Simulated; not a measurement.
Starting geometry of a relaxation of a model of amorphous Si24O56 on 4H silicon carbide (0001), as a relaxation without the moments of this run left it. It is a model cell: composition and starting density were chosen by hand.

```
CELL_PARAMETERS angstrom
      9.28230     0.00000     0.00000
      0.00000    10.71820     0.00000
      0.00000     0.00000    22.49286
ATOMIC_POSITIONS crystal
  C  0.02098 0.17432 0.00683
  C  0.17668 0.41592 0.00751
  C  0.02088 0.66713 0.01338
  C  0.18691 0.91615 0.01419
  C  0.35047 0.15790 0.00846
  C  0.51912 0.42525 0.00689
  C  0.34954 0.68091 0.00627
  C  0.51703 0.91006 0.01635
  C  0.69006 0.16156 0.00355
  C  0.86981 0.41494 0.00369
  C  0.68569 0.66417 0.00972
  C  0.85010 0.91690 0.00277
  C  0.01088 0.00315 0.11976
  C  0.18104 0.24886 0.12225
  C  0.01342 0.49992 0.12365
  C  0.18042 0.75138 0.12383
  C  0.34751 0.00020 0.12526
  C  0.51471 0.25051 0.11714
  C  0.34428 0.50287 0.11702
  C  0.51426 0.74836 0.12554
  C  0.67962 0.00067 0.12311
  C  0.84685 0.24935 0.12026
  C  0.68409 0.49923 0.11985
  C  0.84493 0.75287 0.12171
  C  0.17388 0.08147 0.23630
  C  0.00893 0.33355 0.23431
  C  0.17569 0.58392 0.23402
  C  0.00832 0.83570 0.23528
  C  0.50873 0.08395 0.23499
  C  0.34300 0.33463 0.23065
  C  0.50927 0.58220 0.23228
  C  0.34292 0.83368 0.23592
  C  0.84299 0.08359 0.23651
  C  0.67785 0.33282 0.23216
  C  0.84392 0.58701 0.23459
  C  0.67615 0.83499 0.23651
  C  0.00249 0.99728 0.35586
  C  0.17441 0.24990 0.34359
  C  0.00554 0.50052 0.34794
  C  0.17171 0.74966 0.34507
  C  0.33725 0.99783 0.35192
  C  0.50415 0.25336 0.34167
  C  0.33807 0.50047 0.34369
  C  0.50490 0.74856 0.34592
  C  0.66840 0.00370 0.34978
  C  0.84157 0.25146 0.34935
  C  0.67462 0.50127 0.34092
  C  0.83928 0.75466 0.35189
  Si 0.02703 0.00199 0.03156
  Si 0.18713 0.25080 0.03824
  Si 0.01853 0.50789 0.03933
  Si 0.17816 0.75442 0.03693
  Si 0.34443 0.99556 0.04155
  Si 0.51745 0.24952 0.03008
  Si 0.34309 0.50787 0.02954
  Si 0.51747 0.74563 0.04287
  Si 0.68158 0.99846 0.03897
  Si 0.85292 0.25219 0.03494
  Si 0.69780 0.49511 0.03403
  Si 0.85832 0.74328 0.03606
  Si 0.17781 0.08187 0.15016
  Si 0.01244 0.33401 0.14893
  Si 0.17909 0.58524 0.14903
  Si 0.01267 0.83590 0.14889
  Si 0.51227 0.08470 0.14951
  Si 0.34689 0.33620 0.14552
  Si 0.51255 0.58068 0.14742
  Si 0.34497 0.83292 0.15133
  Si 0.84691 0.08402 0.14981
  Si 0.68109 0.33309 0.14692
  Si 0.84791 0.58581 0.14935
  Si 0.68028 0.83371 0.15119
  Si 0.00690 0.99856 0.26613
  Si 0.17650 0.25021 0.25909
  Si 0.00889 0.50115 0.26168
  Si 0.17462 0.75070 0.26149
  Si 0.34142 0.99878 0.26348
  Si 0.50853 0.25186 0.25798
  Si 0.34161 0.50049 0.25914
  Si 0.50855 0.74904 0.26134
  Si 0.67470 0.00140 0.26394
  Si 0.84318 0.25064 0.26239
  Si 0.67709 0.50067 0.25824
  Si 0.84301 0.75352 0.26443
  Si 0.00993 0.16688 0.37451
  Si 0.17396 0.41692 0.37088
  Si 0.00746 0.66722 0.37553
  Si 0.17076 0.90854 0.38079
  Si 0.34141 0.16799 0.36752
  Si 0.50644 0.42077 0.36650
  Si 0.33731 0.66532 0.37213
  Si 0.50539 0.91193 0.37627
  Si 0.66832 0.17389 0.37150
  Si 0.83628 0.42027 0.37416
  Si 0.67178 0.66643 0.37081
  Si 0.82674 0.92108 0.38468
  Si 0.04794 0.37577 0.94390
  Si 0.54706 0.38261 0.82545
  Si 0.89979 0.56971 0.66218
  Si 0.61971 0.55402 0.60408
  Si 0.96631 0.80670 0.74704
  Si 0.50696 0.19793 0.48873
  Si 0.37792 0.77822 0.93330
  Si 0.17600 0.25845 0.47320
  Si 0.56749 0.57580 0.90666
  Si 0.67060 0.45242 0.71015
  Si 0.18616 0.58403 0.60322
  Si 0.55158 0.93854 0.63060
  Si 0.23469 0.67053 0.73747
  Si 0.65735 0.50721 0.46810
  Si 0.89258 0.99735 0.78882
  Si 0.20522 0.41966 0.81657
  Si 0.17840 0.72487 0.47805
  Si 0.62951 0.94119 0.49942
  Si 0.18775 0.14667 0.77971
  Si 0.32265 0.31781 0.58128
  Si 0.34971 0.03057 0.89069
  Si 0.53079 0.70223 0.69651
  Si 0.65219 0.12014 0.87429
  Si 0.38727 0.09673 0.66602
  O  0.91928 0.85285 0.81559
  O  0.84616 0.44736 0.70119
  O  0.54946 0.07154 0.52234
  O  0.34255 0.13426 0.94544
  O  0.71786 0.13603 0.94191
  O  0.51105 0.89383 0.44980
  O  0.51210 0.87606 0.95436
  O  0.49590 0.65078 0.62781
  O  0.18585 0.25660 0.54401
  O  0.09732 0.41956 0.87613
  O  0.88983 0.93507 0.71899
  O  0.60179 0.26103 0.85943
  O  0.17121 0.29912 0.77440
  O  0.04392 0.17541 0.44816
  O  0.17938 0.39778 0.44507
  O  0.03359 0.21819 0.94422
  O  0.28900 0.88412 0.89360
  O  0.66561 0.65067 0.44403
  O  0.77089 0.07248 0.82570
  O  0.29385 0.09086 0.72714
  O  0.64212 0.20473 0.44328
  O  0.29321 0.46528 0.58949
  O  0.68854 0.65290 0.94519
  O  0.59429 0.35922 0.75614
  O  0.02695 0.52646 0.61664
  O  0.63927 0.60014 0.72663
  O  0.46446 0.29825 0.53854
  O  0.63348 0.88538 0.56849
  O  0.92714 0.68130 0.70984
  O  0.77607 0.61807 0.61602
  O  0.78383 0.93474 0.45982
  O  0.14177 0.79463 0.75257
  O  0.37505 0.40642 0.83429
  O  0.02932 0.66610 0.44912
  O  0.84332 0.90990 0.94600
  O  0.63182 0.50935 0.84725
  O  0.51142 0.44950 0.94334
  O  0.56808 0.08026 0.66298
  O  0.80745 0.43554 0.44764
  O  0.32046 0.66214 0.44571
  O  0.22432 0.64750 0.66594
  O  0.17601 0.87433 0.45459
  O  0.02502 0.09461 0.78082
  O  0.44066 0.67361 0.88621
  O  0.61617 0.51381 0.53630
  O  0.18620 0.54908 0.77772
  O  0.25670 0.10629 0.84207
  O  0.37152 0.96443 0.62566
  O  0.51568 0.02837 0.86570
  O  0.40256 0.70874 0.74532
  O  0.33900 0.23306 0.63965
  O  0.34262 0.18869 0.44782
  O  0.18581 0.68736 0.54859
  O  0.51872 0.43113 0.43963
  O  0.59494 0.84055 0.68365
  O  0.60122 0.42639 0.64401
```

These are PBE, scalar-relativistic without spin-orbit coupling (plane waves to 420 eV, PAW) values and carry that method's errors. Sampling: a 2×1×1 Γ-centred mesh; Fermi-Dirac width 0.01 eV; collinear spin, started from moments on atoms (at the end a net moment of 2.0 μB). The cell may change along c alone.

Cut-offs for bonds: C-C 1.78 Å, C-Si 2.19 Å, C-O 1.70 Å, Si-Si 2.60 Å, Si-O 1.96 Å, O-O 1.58 Å. Two cations that share two anions don't count as bonded, nor two that share one unless they lie closer than C-C 1.63 Å, C-Si 2.00 Å, Si-Si 2.38 Å.

Task: What does the relaxation do?

Result: The energy falls by 0 meV/atom in 7 steps, and the largest force component goes from 0.42 to 0.026 eV/Å. The calculation finished and met its thresholds. The volume changes by +0.0 %, to 2237.9 Å³ (the energy change holds a step of up to some meV/atom where a fresh plane-wave basis is taken at the new cell). Stress components of up to 2.3 GPa stay. Mean coordination at one set of cut-offs (metal atoms count anions alone where O, N, F or Cl are present; crystal and film together): C 3.96 to 3.96, Si 4.03 to 4.03, O 2.00 to 2.00.

Task: How do the atoms move (Å, apart from the cell's own change and a common shift)?

Result: 
| atom | dx | dy | dz |
|---|---|---|---|
| O155 | 0.01 | -0.03 | 0.02 |
| C12 | 0.00 | 0.00 | 0.03 |
| C3 | 0.00 | 0.01 | 0.03 |
| Si60 | -0.02 | 0.02 | 0.00 |
| O125 | 0.00 | -0.02 | 0.00 |
| Si52 | 0.01 | 0.01 | 0.00 |
| C4 | 0.00 | 0.01 | 0.01 |
| O127 | 0.01 | -0.01 | 0.00 |
| Si103 | 0.01 | 0.00 | 0.00 |
| Si57 | 0.00 | 0.01 | 0.00 |
| O137 | 0.00 | 0.00 | 0.01 |
| O157 | -0.01 | 0.00 | 0.00 |
| Si54 | 0.00 | 0.00 | -0.01 |
| Si51 | 0.00 | -0.01 | 0.00 |
| Si53 | 0.00 | 0.00 | -0.01 |
| O143 | 0.01 | 0.00 | 0.00 |
| C9 | 0.00 | 0.01 | 0.00 |
| C8 | 0.00 | 0.01 | 0.00 |
| C5 | 0.00 | 0.01 | 0.00 |
| Si56 | 0.00 | 0.01 | 0.00 |
| Si49 | 0.00 | 0.00 | 0.01 |
| O144 | 0.01 | 0.00 | 0.00 |
| Si111 | 0.00 | 0.00 | -0.01 |
| O164 | 0.00 | 0.00 | 0.00 |
| C2 | 0.00 | 0.01 | 0.00 |
| O153 | 0.00 | 0.00 | -0.01 |
| C7 | 0.00 | 0.01 | 0.00 |
| Si59 | 0.00 | 0.00 | 0.00 |
| O131 | 0.00 | 0.00 | -0.01 |
| Si58 | 0.00 | 0.00 | 0.00 |
| O139 | 0.00 | 0.00 | 0.00 |
| O169 | 0.00 | 0.00 | 0.00 |
| O121 | 0.00 | 0.00 | -0.01 |
| O176 | 0.00 | 0.00 | 0.00 |
| O163 | 0.00 | 0.00 | 0.00 |
| Si55 | 0.00 | 0.00 | 0.00 |
| Si97 | 0.00 | 0.00 | 0.00 |
| C6 | 0.00 | 0.00 | 0.00 |
| O167 | 0.00 | 0.00 | 0.00 |
| O122 | 0.00 | 0.00 | 0.00 |
| C10 | 0.00 | 0.00 | 0.00 |
| Si50 | 0.00 | 0.00 | 0.00 |
| Si112 | 0.00 | 0.00 | 0.00 |
| C1 | 0.00 | 0.00 | 0.00 |
| Si101 | 0.00 | 0.00 | 0.00 |
| Si106 | 0.00 | 0.00 | 0.00 |
| O124 | 0.00 | 0.00 | 0.00 |
| O132 | 0.00 | 0.00 | 0.00 |
| Si71 | 0.00 | 0.00 | 0.00 |
| O130 | 0.00 | 0.00 | 0.00 |
| Si98 | 0.00 | 0.00 | 0.00 |
| Si65 | 0.00 | 0.00 | 0.00 |
| Si100 | 0.00 | 0.00 | 0.00 |
| O128 | 0.00 | 0.00 | 0.00 |
| Si115 | 0.00 | 0.00 | 0.00 |
| C18 | 0.00 | 0.00 | 0.00 |
| C17 | 0.00 | 0.00 | 0.00 |
| Si105 | 0.00 | 0.00 | 0.00 |
| O156 | 0.00 | 0.00 | 0.00 |
| C24 | 0.00 | 0.00 | 0.00 |
| O165 | 0.00 | 0.00 | 0.00 |
| O133 | 0.00 | 0.00 | 0.00 |
| O149 | 0.00 | 0.00 | 0.00 |
| Si61 | 0.00 | 0.00 | 0.00 |
| O140 | 0.00 | 0.00 | 0.00 |
| C15 | 0.00 | 0.00 | 0.00 |
| Si117 | 0.00 | 0.00 | 0.00 |
| O136 | 0.00 | 0.00 | 0.00 |
| O166 | 0.00 | 0.00 | 0.00 |
| C14 | 0.00 | 0.00 | 0.00 |
| Si119 | 0.00 | 0.00 | 0.00 |
| O146 | 0.00 | 0.00 | 0.00 |
| Si118 | 0.00 | 0.00 | 0.00 |
| O158 | 0.00 | 0.00 | 0.00 |
| Si70 | 0.00 | 0.00 | 0.00 |
| C22 | 0.00 | 0.00 | 0.00 |
| O170 | 0.00 | 0.00 | 0.00 |
| Si66 | 0.00 | 0.00 | 0.00 |
| Si72 | 0.00 | 0.00 | 0.00 |
| O171 | 0.00 | 0.00 | 0.00 |
| C29 | 0.00 | 0.00 | 0.00 |
| C21 | 0.00 | 0.00 | 0.00 |
| C23 | 0.00 | 0.00 | 0.00 |
| O174 | 0.00 | 0.00 | 0.00 |
| O175 | 0.00 | 0.00 | 0.00 |
| C13 | 0.00 | 0.00 | 0.00 |
| Si109 | 0.00 | 0.00 | 0.00 |
| Si110 | 0.00 | 0.00 | 0.00 |
| Si63 | 0.00 | 0.00 | 0.00 |
| C16 | 0.00 | 0.00 | 0.00 |
| Si62 | 0.00 | 0.00 | 0.00 |
| Si108 | 0.00 | 0.00 | 0.00 |
| O161 | 0.00 | 0.00 | 0.00 |
| C11 | 0.00 | 0.00 | 0.00 |
| O148 | 0.00 | 0.00 | 0.00 |
| Si116 | 0.00 | 0.00 | 0.00 |
| Si120 | 0.00 | 0.00 | 0.00 |
| Si77 | 0.00 | 0.00 | 0.00 |
| O150 | 0.00 | 0.00 | 0.00 |
| O142 | 0.00 | 0.00 | 0.00 |
| Si68 | 0.00 | 0.00 | 0.00 |
| C20 | 0.00 | 0.00 | 0.00 |
| O152 | 0.00 | 0.00 | 0.00 |
| C25 | 0.00 | 0.00 | 0.00 |
| Si74 | 0.00 | 0.00 | 0.00 |
| Si78 | 0.00 | 0.00 | 0.00 |
| Si95 | 0.00 | 0.00 | 0.00 |
| O138 | 0.00 | 0.00 | 0.00 |
| Si107 | 0.00 | 0.00 | 0.00 |
| O145 | 0.00 | 0.00 | 0.00 |
| O168 | 0.00 | 0.00 | 0.00 |
| Si99 | 0.00 | 0.00 | 0.00 |
| O129 | 0.00 | 0.00 | 0.00 |
| C26 | 0.00 | 0.00 | 0.00 |
| O151 | 0.00 | 0.00 | 0.00 |
| O159 | 0.00 | 0.00 | 0.00 |
| Si64 | 0.00 | 0.00 | 0.00 |
| Si67 | 0.00 | 0.00 | 0.00 |
| Si82 | 0.00 | 0.00 | 0.00 |
| C30 | 0.00 | 0.00 | 0.00 |
| Si69 | 0.00 | 0.00 | 0.00 |
| O123 | 0.00 | 0.00 | 0.00 |
| O135 | 0.00 | 0.00 | 0.00 |
| C19 | 0.00 | 0.00 | 0.00 |
| Si114 | 0.00 | 0.00 | 0.00 |
| Si73 | 0.00 | 0.00 | 0.00 |
| C34 | 0.00 | 0.00 | 0.00 |
| C27 | 0.00 | 0.00 | 0.00 |
| O134 | 0.00 | 0.00 | 0.00 |
| Si81 | 0.00 | 0.00 | 0.00 |
| O160 | 0.00 | 0.00 | 0.00 |
| Si83 | 0.00 | 0.00 | 0.00 |
| C35 | 0.00 | 0.00 | 0.00 |
| Si104 | 0.00 | 0.00 | 0.00 |
| Si84 | 0.00 | 0.00 | 0.00 |
| O126 | 0.00 | 0.00 | 0.00 |
| O147 | 0.00 | 0.00 | 0.00 |
| C28 | 0.00 | 0.00 | 0.00 |
| C32 | 0.00 | 0.00 | 0.00 |
| Si75 | 0.00 | 0.00 | 0.00 |
| Si102 | 0.00 | 0.00 | 0.00 |
| Si79 | 0.00 | 0.00 | 0.00 |
| C31 | 0.00 | 0.00 | 0.00 |
| O141 | 0.00 | 0.00 | 0.00 |
| O154 | 0.00 | 0.00 | 0.00 |
| Si85 | 0.00 | 0.00 | 0.00 |
| Si94 | 0.00 | 0.00 | 0.00 |
| C37 | 0.00 | 0.00 | 0.00 |
| C48 | 0.00 | 0.00 | 0.00 |
| Si90 | 0.00 | 0.00 | 0.00 |
| Si91 | 0.00 | 0.00 | 0.00 |
| C39 | 0.00 | 0.00 | 0.00 |
| O173 | 0.00 | 0.00 | 0.00 |
| Si113 | 0.00 | 0.00 | 0.00 |
| O172 | 0.00 | 0.00 | 0.00 |
| O162 | 0.00 | 0.00 | 0.00 |
| C42 | 0.00 | 0.00 | 0.00 |
| C38 | 0.00 | 0.00 | 0.00 |
| C43 | 0.00 | 0.00 | 0.00 |
| Si86 | 0.00 | 0.00 | 0.00 |
| Si93 | 0.00 | 0.00 | 0.00 |
| C36 | 0.00 | 0.00 | 0.00 |
| Si80 | 0.00 | 0.00 | 0.00 |
| Si88 | 0.00 | 0.00 | 0.00 |
| Si87 | 0.00 | 0.00 | 0.00 |
| C44 | 0.00 | 0.00 | 0.00 |
| C33 | 0.00 | 0.00 | 0.00 |
| Si96 | 0.00 | 0.00 | 0.00 |
| C47 | 0.00 | 0.00 | 0.00 |
| C46 | 0.00 | 0.00 | 0.00 |
| Si76 | 0.00 | 0.00 | 0.00 |
| C40 | 0.00 | 0.00 | 0.00 |
| Si89 | 0.00 | 0.00 | 0.00 |
| C41 | 0.00 | 0.00 | 0.00 |
| Si92 | 0.00 | 0.00 | 0.00 |
| C45 | 0.00 | 0.00 | 0.00 |
